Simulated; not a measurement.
What biaxial strain +1.50 %, plane normal [001], relaxed out of plane does to BAs

Consider BAs in the zinc blende structure (space group F-43m, No. 216; a = 4.809 Å). Axes: x, y, z lie along the cube axes.

It is then changed as follows: biaxial strain +1.50 %, plane normal [001], relaxed out of plane (Cartesian); in-plane vectors clamped, the third vector and the atoms free.

The values are results of Kohn–Sham DFT with the PBE functional, run with PAW and 420 eV plane waves, no SOC, not measurements. Γ-centred 12×12×12 mesh, Fermi–Dirac width 0.05 eV.

```json
[
 {"quantity": "volume per atom", "base": "13.90 Å³", "changed": "14.22 Å³", "shift": "+0.32 Å³"},
 {"quantity": "shortest interatomic distance", "base": "2.082 Å", "changed": "2.098 Å", "shift": "+0.016 Å"},
 {"quantity": "energy relative to the base (free energy F)", "base": "0 meV/atom", "changed": "+5.7 meV/atom", "shift": "+5.7 meV/atom"},
 {"quantity": "pressure (mean of the normal stresses, compression positive)", "base": "0.00 GPa", "changed": "-2.84 GPa", "shift": "-2.84 GPa"},
 {"quantity": "band gap", "base": "1.21 eV", "changed": "0.91 eV", "shift": "-0.30 eV"},
 {"quantity": "gap character", "base": "–", "changed": "indirect, Γ → Γ–M (82 % along)", "shift": "–"},
 {"quantity": "smallest direct gap", "base": "3.26 eV", "changed": "3.00 eV", "shift": "-0.255 eV"},
 {"quantity": "electron mass", "base": "1.1 mₑ along k, 0.22 mₑ across (off the special points)", "changed": "1.0 mₑ along k, 0.22 mₑ across (off the special points)", "shift": "–"},
 {"quantity": "hole mass", "base": "–", "changed": "0.20 mₑ out of plane, 0.23 mₑ in plane (at Γ)", "shift": "–"},
 {"quantity": "valence-band top at Γ (three highest levels, from the VBM)", "base": "0.00, 0.00, 0.00 eV", "changed": "0.00, -0.20, -0.20 eV", "shift": "–"},
 {"quantity": "out-of-plane strain", "base": "–", "changed": "-0.71 %", "shift": "–"},
 {"quantity": "ratio −ε⊥/ε∥", "base": "–", "changed": "0.47", "shift": "–"},
 {"quantity": "mean in-plane stress (compression positive)", "base": "–", "changed": "-4.3 GPa", "shift": "–"}
]
```

Masses are band curvatures over ±0.01 Å⁻¹ around the edge. Along k means along the line from Γ to the band edge. No phonon test of stability was made. Labels are those of the standard path for the cell's own space group.
